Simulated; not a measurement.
## A computed series for CaSe: response to strain

Take CaSe in the rock salt structure (space group Fm-3m, No. 225; a = 5.9579 Å) as the base. Axes: x, y, z lie along the cube axes.

Strains are applied to the cell and any free atomic positions relax; under biaxial strain the out-of-plane vector relaxes too.

Calculations: plane-wave PAW DFT at the PBE level (unnamed code 420 eV), no spin-orbit coupling.

```csv
"biaxial strain, plane normal [001], relaxed out of plane (%)",out-of-plane strain (%)
-3,1.16
-2.5,0.97
-2,0.77
-1.5,?
-1,0.39
-0.5,0.19
0,0.00
```

### Question
Fit ε⊥ = −νε + γε² (strains in %) to the rows shown and predict the withheld row.

### Answer
Least squares on the printed values gives ν = 0.39 (the biaxial Poisson response) and γ = 0.000 (largest residual 0.00 %); this predicts 0.58 %, and the run gives 0.58 %, in agreement.

Whether these cells are dynamically stable was not tested.
